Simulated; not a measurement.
# Response to strain in Ir

Take Ir in the fcc (Cu type) structure (space group Fm-3m, No. 225; a = 3.872 Å; relaxed with 0.1 eV smearing) as the base. Axes: x, y, z lie along the cube axes.

Strains are applied to the cell and any free atomic positions relax; under biaxial strain the out-of-plane vector relaxes too.

Computed with PBE (PAW; 420 eV plane waves; spin-orbit coupling left out).

Notes on the quantities. energy relative to the base: free energy F.

```tsv
biaxial strain, plane normal [001], relaxed out of plane (%)	energy relative to the base (meV/atom)
-3	56.7
-2.5	38.8
-2	24.4
-1.5	?
-1	5.9
-0.5	1.5
0	0.0
```

### Question
Fit ΔE = Aε² + Bε³ (ε in %) to the rows shown and predict the withheld row.

### Answer
Least squares on the printed values gives A = 5.72 and B = -0.20 meV/atom (largest residual 0.0 meV/atom); this predicts 13.5 meV/atom, and the run gives 13.5 meV/atom, in agreement.

Stability against distortions was not tested. The final runs are not spin-polarised.
